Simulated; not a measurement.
This concerns the reaction energy. Reaction: 1/3 Ti4CuS8 (P-3m1) + Cu (fcc) → 4/3 TiCuS2 (P-3m1). The sign is products less reactants.

TiCuS2 (P-3m1), 4 atoms in the cell; this is a structure built by hand that this text hasn't matched to a measured one; metallic (partly filled levels) with PBE; spin state with PBE: run without spin, k-point mesh 12×12×6 on the run's own vectors.
```
CuTiS2
1.0
    3.46965     0.00000     0.00000
   -1.73483     3.00481     0.00000
    0.00000     0.00000     5.89249
Ti S Cu
1 2 1
Direct
  0.00000   0.00000   0.00000
  0.33333   0.66667   0.24970
  0.66667   0.33333   0.75030
  0.00000   0.00000   0.50000
```

Ti4CuS8 (P-3m1), 13 atoms in the cell; this is a structure built by hand that this text hasn't matched to a measured one; metallic (partly filled levels) with PBE; spin state with PBE: run without spin, k-point mesh 6×6×6 on the run's own vectors.
```
CELL_PARAMETERS angstrom
      0.00000     0.00000     5.92516
      6.81796     0.00000     0.00000
     -3.40898     5.90453     0.00000
ATOMIC_POSITIONS crystal
  Ti 0.00000 0.00000 0.00000
  S  0.24529 0.16693 0.33386
  S  0.76256 0.33333 0.66667
  Ti 0.00000 0.00000 0.50000
  S  0.24529 0.16693 0.83307
  S  0.75471 0.33386 0.16693
  Ti 0.00000 0.50000 0.50000
  S  0.24529 0.66614 0.83307
  S  0.75471 0.83307 0.16693
  Ti 0.00000 0.50000 0.00000
  S  0.23744 0.66667 0.33333
  S  0.75471 0.83307 0.66614
  Cu 0.50000 0.00000 0.00000
```

Cu (fcc, Fm-3m), 1 atom in the cell; spin state with PBE: run without spin, k-point mesh 28×28×28 on the run's own vectors. Conventional cell: a = 3.6298 Å, b = 3.6298 Å, c = 3.6298 Å, α = 90.00°, β = 90.00°, γ = 90.00°.

Computed with an electronic-structure code (plane waves, PAW), the program's default PAW set, cutoff 420 eV, 500 eV for r2SCAN. The structures are at rest with PBE; other levels are single points on them. Neutral cells; Fermi-Dirac smearing of at most 0.10 eV in the solids, energies taken to zero width. The lattices are those relaxed with PBE, so at other levels the solids can be strained, which adds to the spread. A dispersion term (D3(BJ), or D4 for r2SCAN) was computed beside these levels and is taken off wherever the name lacks it. No zero-point or thermal terms. No structure search was made; lower ones may exist. The d electrons get no Hubbard U.

### Question
Estimate the value that PBE returns for this input.

### Answer
0.50 eV, for 1/3 Ti4CuS8 (P-3m1) + Cu (fcc) → 4/3 TiCuS2 (P-3m1).

### Question
How does the value move with the functional?

### Answer
```csv
Functional,value (eV),less PBE
r2SCAN,0.46,-0.04
```

The levels shown span only 0.04 eV, too little to tell them apart.

The program is a quantum-chemistry and plane-wave code.
